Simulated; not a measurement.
Base system: Al$_{2}$Cu (space group I4/mcm, No. 140).

```xyz
6
Lattice="-3.0298 3.0298 2.4373 3.0298 -3.0298 2.4373 3.0298 3.0298 -2.4373" Properties=species:S:1:pos:R:3 pbc="T T T"
Al     0.9591     3.9889     0.0000
Al     0.9591     2.0707     2.4373
Al     2.0707     0.9591     0.0000
Al     2.0707    -0.9591     2.4373
Cu     0.0000     0.0000     1.2186
Cu     0.0000     0.0000     3.6559
```

The values are results of PBE (plane waves to 420 eV, PAW, spin-orbit coupling left out), not measurements.

Base values:

* **Lattice parameter a**: 6.060 Å
* **c/a ratio**: 0.804

Now apply this change: a hydrostatic pressure of 22.5 GPa.

Problem. How does this affect the lattice parameter a?

Solution. The lattice parameter a shrinks by 0.3024 Å (6.060 Å → 5.757 Å).

Problem. How does this affect the c/a ratio?

Solution. The c/a ratio decreases by 0.0038 (0.804 → 0.801).

Load acts through the strain it causes; cell and atoms are relaxed under it. No phonon test of stability was made. No other phases were tried under pressure. The final runs are not spin-polarised.

The program is an electronic-structure code.
